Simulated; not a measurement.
Step 1 of the relaxation of Ru vacancy + Pd on the Ru site in hcp Ru, charge 0: positions (Å) and forces (eV/Å). Computed with PBE, PAW (plane waves to 420 eV). 4×4×4 shifted k-points, no spin polarisation. The relaxation began from host sites. No random moves were made, so the site's symmetry is held.

```
47
Lattice="8.1642 0.0000 0.0000 0.0000 9.4272 0.0000 0.0000 0.0000 8.5861" Properties=species:S:1:pos:R:3:forces:R:3 pbc="T T T"
Ru     0.0000     3.1429     3.2198   -0.2098   -0.6033    0.4861
Ru     1.3607     0.7861     3.2198   -0.3663    0.2992    0.0380
Pd     1.3607     3.9275     1.0733   -0.1702   -0.3889    0.0000
Ru     0.0000     1.5707     5.3663   -0.0324    0.0860    0.0000
Ru     0.0000     3.1429     7.5128   -0.2098   -0.6033   -0.4861
Ru     1.3607     0.7861     7.5128   -0.3663    0.2992   -0.0380
Ru     1.3607     3.9275     5.3663   -0.1300   -0.0343    0.0000
Ru     0.0000     6.2843     1.0733   -0.1353    0.3159    0.0000
Ru     0.0000     7.8565     3.2198   -0.0190    0.2063   -0.0074
Ru     1.3607     5.4997     3.2198    0.0440    0.0819    0.4664
Ru     1.3607     8.6411     1.0733   -0.0469    0.0715    0.0000
Ru     0.0000     6.2843     5.3663    0.0495    0.0455    0.0000
Ru     0.0000     7.8565     7.5128   -0.0190    0.2063    0.0074
Ru     1.3607     5.4997     7.5128    0.0440    0.0819   -0.4664
Ru     1.3607     8.6411     5.3663    0.0700    0.1482    0.0000
Ru     2.7214     1.5707     1.0733    0.3843   -0.2683    0.0000
Ru     2.7214     3.1429     3.2198   -0.0391   -0.1766    0.4592
Ru     4.0821     0.7861     3.2198   -0.0048   -0.1192    0.0025
Ru     4.0821     3.9275     1.0733    0.5133   -0.0248    0.0000
Ru     2.7214     1.5707     5.3663   -0.0112   -0.0186    0.0000
Ru     2.7214     3.1429     7.5128   -0.0391   -0.1766   -0.4592
Ru     4.0821     0.7861     7.5128   -0.0048   -0.1192   -0.0025
Ru     4.0821     3.9275     5.3663   -0.0127   -0.1369    0.0000
Ru     2.7214     6.2843     1.0733   -0.0421    0.6691    0.0000
Ru     2.7214     7.8565     3.2198    0.0038   -0.0173   -0.0068
Ru     4.0821     5.4997     3.2198   -0.0005   -0.0026    0.0860
Ru     4.0821     8.6411     1.0733   -0.2006   -0.0404    0.0000
Ru     2.7214     6.2843     5.3663   -0.0950    0.0434    0.0000
Ru     2.7214     7.8565     7.5128    0.0038   -0.0173    0.0068
Ru     4.0821     5.4997     7.5128   -0.0005   -0.0026   -0.0860
Ru     4.0821     8.6411     5.3663   -0.0462    0.0428    0.0000
Ru     5.4428     1.5707     1.0733   -0.2237    0.0109    0.0000
Ru     5.4428     3.1429     3.2198    0.1630   -0.0546    0.0129
Ru     6.8035     0.7861     3.2198    0.4238    0.2296    0.0049
Ru     6.8035     3.9275     1.0733   -0.5689   -0.0940    0.0000
Ru     5.4428     1.5707     5.3663    0.0319   -0.0190    0.0000
Ru     5.4428     3.1429     7.5128    0.1630   -0.0546   -0.0129
Ru     6.8035     0.7861     7.5128    0.4238    0.2296   -0.0049
Ru     6.8035     3.9275     5.3663    0.1709   -0.1168    0.0000
Ru     5.4428     6.2843     1.0733    0.4264    0.0217    0.0000
Ru     5.4428     7.8565     3.2198   -0.0186   -0.0522    0.0250
Ru     6.8035     5.4997     3.2198   -0.0100    0.0378    0.0772
Ru     6.8035     8.6411     1.0733    0.1355   -0.0373    0.0000
Ru     5.4428     6.2843     5.3663    0.0347   -0.0358    0.0000
Ru     5.4428     7.8565     7.5128   -0.0186   -0.0522   -0.0250
Ru     6.8035     5.4997     7.5128   -0.0100    0.0378   -0.0772
Ru     6.8035     8.6411     5.3663   -0.0346    0.1019    0.0000
```

The cell's energy here lies 0.18 eV above the relaxed end, reached after 4 steps.
